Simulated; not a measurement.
Given:

```
PbTe
1.0
    0.06839     3.31105     3.31105
    3.31105     0.06839     3.31105
    3.31105     3.31105     0.06839
Te Pb
1 1
Direct
  0.00000   0.00000   0.00000
  0.50000   0.50000   0.50000
```

Method: r2SCAN with spin-orbit coupling, rigid bands (plane waves, PAW). Condition of this run: uniaxial stress along [111] of -1 GPa (compression positive) (the target of the relaxation). How the cell was made: cell and atoms relaxed with r2SCAN, then loaded as said.

Is this a good metal at this level?

No. No gap is resolved, and few carriers conduct, as in a semimetal or a zero-gap semiconductor. N(E_F) = 0.0034 states/eV a cell at 300 K and the Drude plasma energy along each Cartesian axis is 0.183 eV, tens of times under that of a simple or noble metal. Unstrained PbTe is in reality a narrow-gap semiconductor.
